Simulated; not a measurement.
A structure of PtS2 on PtS2 (PtS2 octahedral (1T); facing atoms over hollows or bridges) off equilibrium:

```yaml
crystal:
  lattice:
    - [3.54132, 0.00000, 0.00000]
    - [-1.77066, 3.06688, 0.00000]
    - [0.00000, 0.00000, 26.02000]
  atoms:
    - { symbol: S, position: [0.66667, 0.33333, 0.34589] }
    - { symbol: Pt, position: [0.00000, 0.00000, 0.39316] }
    - { symbol: S, position: [0.33333, 0.66667, 0.44043] }
    - { symbol: S, position: [0.66667, 0.33333, 0.55957] }
    - { symbol: Pt, position: [0.33333, 0.66667, 0.60684] }
    - { symbol: S, position: [0.00000, 0.00000, 0.65411] }
```

Calculation: PBE (plane waves to 420 eV, PAW). Spin–orbit coupling is left out. Its k-point mesh 9×9×1, Fermi–Dirac width 0.01 eV. A dipole correction is on.

Question: What forces act on the atoms (eV/Å, in the order given)?

Answer: 
| atom | Fx | Fy | Fz |
|---|---|---|---|
| S1 | 0.000 | 0.000 | -0.247 |
| Pt2 | 0.000 | 0.000 | 0.035 |
| S3 | 0.000 | 0.000 | 0.136 |
| S4 | 0.000 | 0.000 | -0.155 |
| Pt5 | 0.000 | 0.000 | -0.010 |
| S6 | 0.000 | 0.000 | 0.242 |
